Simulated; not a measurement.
## Cr3Ru: element substitutions

Start from Cr₃Ru in the A15 (Cr3Si type) structure (space group Pm-3n, No. 223; a = 4.5720 Å; non-magnetic; a cell from a computed database, its experimental status unchecked).

Each row replaces one element on all its sites; cell and atoms are relaxed.

Computed with PBEsol/PAW, no SOC.

```csv
variant,shortest interatomic distance,density
base,2.286 Å,8.93 g/cm³
Cr → Si,2.365 Å,5.82 g/cm³
Cr → Al,2.433 Å,5.25 g/cm³
Ru → Os,(withheld),(withheld)
```

**Question.** What belongs in the blanks?

**Answer.** 
- Ru → Os, shortest interatomic distance: 2.296 Å
- Ru → Os, density: 11.87 g/cm³

Stability against distortions was not tested. As relaxed here, RuSi3 and Al3Ru are hypothetical phases, not in the database extracts checked. Seeded moments were not kept for the base and Ru → Os. All final runs are without spin polarisation. RuSi3 and Al3Ru have a high density of states at the Fermi level and may be magnetic at this level.
